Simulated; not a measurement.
The parent structure is CuI in the zinc blende structure (space group F-43m, No. 216; a = 6.0228 Å).

Computed with r2SCAN, no spin-orbit coupling.

Base values:

Valley order: Γ 1.67 eV; L along ⟨111⟩ 2.57 eV; X along ⟨100⟩ 2.90 eV
Hole mass: 0.29, 0.71, 0.71 mₑ (at Γ)
Width of the top valence band: 1.56 eV

Modification: an isotropic linear strain of +3.00 %; the atoms relax in the strained cell.

Problem. What does the calculation give for the valley order after the change?

Solution. The valley order (the lowest conduction-band minima on the path, energy above the VBM, named in the base's zone) changes from Γ 1.67 eV; L along ⟨111⟩ 2.57 eV; X along ⟨100⟩ 2.90 eV to Γ 1.43 eV; L along ⟨111⟩ 2.49 eV; X along ⟨100⟩ 3.07 eV.

Problem. How does this affect the mean gap deformation potential ΔEg/Δln V?

Solution. The mean gap deformation potential ΔEg/Δln V is -2.7 eV.

Problem. What does the calculation give for the hole mass after the change?

Solution. The hole mass (degenerate bands, along [100]) goes from 0.29, 0.71, 0.71 mₑ (at Γ) to 0.31, 0.86, 0.86 mₑ (at Γ).

Problem. What does the calculation give for the width of the top valence band after the change?

Solution. The width of the top valence band drops by 0.297 eV to 1.27 eV.

With I present, leaving out spin-orbit coupling can change the band edges. Effective masses come from finite differences of ±0.01 Å⁻¹. Stability against distortions was not tested. The final runs are not spin-polarised.
